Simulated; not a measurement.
For BeS (model structure, started from the cinnabar type, P6₂22, No. 180, 6 atoms in the cell), PBE (plane waves, PAW) gives:

| Item | Value |
|---|---|
| lattice parameter a | 3.452 Å |
| lattice parameter c | 7.812 Å |
| formation enthalpy | -0.747 eV/atom |

What does PBE-D3(BJ) (PAW) give for the same quantities?


- lattice constant a: 3.406 Å (falls by 1.3 %)
- lattice parameter c: 7.719 Å (drops by 1.2 %)
- formation enthalpy: -0.792 eV/atom (moves by -0.045 eV/atom)

Changes are worked out from the printed values.

Unless a cell is named, each level is at its own relaxed cell (PBE 13.44, PBE-D3(BJ) 12.92 Å³/atom).

The program's density-functional and Hartree–Fock values are scalar-relativistic unless marked +SOC, with PAW data made under PBE.

A model structure was made by putting elements into a prototype or built by hand; it is no filed structure, need not be a known phase, and can be a saddle point held by its symmetry.
